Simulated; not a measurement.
Al (fcc), Σ5 (001) twist. One Ga atom replaces one Al atom in a bicrystal of 47 atoms (one solute to 41 Å² of one boundary, a high coverage); atoms relaxed, cell held. Energies count from the site farthest from both boundaries, which lies only 5.0 Å away; negative means that the solute is drawn to the site. The cell is neutral. k-points: Γ-centred 5×5×2 mesh; occupations: Fermi-Dirac, 0.10 eV; spin polarisation not allowed. Spin-orbit coupling is left out.

Sites tried, by distance from the nearest boundary plane (Å): 0.67, 1.04, 1.05, 1.12.

Task: Does Ga segregate by PBE run with an electronic-structure code, and with what energy at each site?

Result: 0.67 Å: -0.19 eV; 1.04 Å: -0.06 eV; 1.05 Å: -0.13 eV; 1.12 Å: -0.13 eV. The most favoured site tried binds it by 0.19 eV.
